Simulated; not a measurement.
Consider a (0001) superlattice of 1 layers of SiC and 5 of AlN (both in the wurtzite type), in-plane lattice that of SiC; the cell holds Si1C1Al5N5, with abrupt polar interfaces without atomic mixing, Si–N bonds at one and C–Al bonds at the other, on which the gap depends (SiC held in this type, which need not be the stable form).

All values below come from PBE (plane waves to 420 eV, PAW). No spin–orbit coupling; PBE gaps are too small against experiment. Its k-point mesh 9×9×2, Fermi–Dirac width 0.01 eV.

Task: Predict its period and gap.

Result: 
| Item | Result |
|---|---|
| period | 15.19 Å |
| in-plane lattice vector | 3.092 Å |
| strain of bulk AlN held on this lattice, in plane and along the normal | -1.22 %, then +0.65 % |
| PBE gap of the superlattice over the mesh and listed points off it | 0.33 eV |
